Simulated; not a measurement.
Cubic perovskite BaZrO3 was calculated with PBE (PAW).

Run with plane-wave cutoff 520 eV, 8×8×8 k mesh, Fermi–Dirac smearing 0.01 eV, scalar-relativistic PAW data made under PBE.

Response to compression and expansion:

| V (Å³/atom) | P (GPa) | direct gap at Γ (eV) | smallest gap on the k mesh (eV) |
|---|---|---|---|
| 14.201 | 10.61 | 3.470 | 3.323 |
| 14.503 | 6.69 | 3.452 | 3.275 |
| 14.805 | 3.16 | 3.430 | 3.228 |
| 15.107 | 0.00 | 3.405 | 3.180 |
| 15.409 | -2.83 | 3.377 | 3.132 |
| 15.711 | -5.38 | 3.346 | 3.085 |
| 16.013 | -7.66 | 3.313 | 3.037 |

The fundamental gap (3.18 eV at the equilibrium volume, with added k points) lies elsewhere than Γ–Γ.

Measured, for comparison: band gap 5.3 eV (temperature not stated, not corrected to a static lattice, first of three measured values (5.3, 4.86, 4.8); as tabulated in Lindman et al. (2015), arXiv:1503.06612).

Spin–orbit coupling is not included.
